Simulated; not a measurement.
Start of a relaxation of (GaAs)7/(InP)7 zinc blende (110) superlattice on Ge (the substrate's cell is 0.3 % off cubic on its mesh, so the two in-plane strains differ):

```
CELL_PARAMETERS angstrom
      4.07765     0.00000     0.00000
      0.00000     5.75065     0.00000
      0.00000     0.00000    29.34383
ATOMIC_POSITIONS crystal
  Ga 0.00000 0.00000 0.00000
  As 0.50000 0.25000 0.00000
  Ga 0.50000 0.50000 0.06928
  As 0.00000 0.75000 0.06928
  Ga 0.00000 0.00000 0.13855
  As 0.50000 0.25000 0.13855
  Ga 0.50000 0.50000 0.20783
  As 0.00000 0.75000 0.20783
  Ga 0.00000 0.00000 0.27710
  As 0.50000 0.25000 0.27710
  Ga 0.50000 0.50000 0.34638
  As 0.00000 0.75000 0.34638
  Ga 0.00000 0.00000 0.41565
  As 0.50000 0.25000 0.41565
  In 0.50000 0.50000 0.48708
  P  0.00000 0.75000 0.48708
  In 0.00000 0.00000 0.56066
  P  0.50000 0.25000 0.56066
  In 0.50000 0.50000 0.63424
  P  0.00000 0.75000 0.63424
  In 0.00000 0.00000 0.70783
  P  0.50000 0.25000 0.70783
  In 0.50000 0.50000 0.78141
  P  0.00000 0.75000 0.78141
  In 0.00000 0.00000 0.85499
  P  0.50000 0.25000 0.85499
  In 0.50000 0.50000 0.92857
  P  0.00000 0.75000 0.92857
```

Level of theory: PBE (plane waves to 420 eV, PAW). No spin–orbit coupling. Its k-point mesh 8×6×1, Fermi–Dirac width 0.01 eV.

Held fixed: cell quantities a, b, angles; free forces relaxed under 0.02 eV/Å.

### Question
What does it relax into, and how much energy is released?

### Answer
The energy falls by 0.369 eV, and the end has space group Pmm2, which the start had and the run cannot lower.

```
CELL_PARAMETERS angstrom
      4.07765     0.00000     0.00000
      0.00000     5.75065     0.00000
      0.00000     0.00000    29.30399
ATOMIC_POSITIONS crystal
  Ga 0.00000 0.98747 0.99962
  As 0.50000 0.23290 0.00153
  Ga 0.50000 0.48576 0.06994
  As 0.00000 0.73437 0.06883
  Ga 0.00000 0.98512 0.13832
  As 0.50000 0.23443 0.13882
  Ga 0.50000 0.48537 0.20783
  As 0.00000 0.73475 0.20783
  Ga 0.00000 0.98512 0.27733
  As 0.50000 0.23443 0.27683
  Ga 0.50000 0.48576 0.34571
  As 0.00000 0.73437 0.34682
  Ga 0.00000 0.98747 0.41603
  As 0.50000 0.23290 0.41412
  In 0.50000 0.50685 0.48689
  P  0.00000 0.77066 0.48531
  In 0.00000 0.00953 0.55964
  P  0.50000 0.27078 0.56082
  In 0.50000 0.51041 0.63433
  P  0.00000 0.77140 0.63380
  In 0.00000 0.00986 0.70783
  P  0.50000 0.27063 0.70783
  In 0.50000 0.51041 0.78132
  P  0.00000 0.77140 0.78185
  In 0.00000 0.00953 0.85601
  P  0.50000 0.27078 0.85483
  In 0.50000 0.50685 0.92876
  P  0.00000 0.77066 0.93035
```
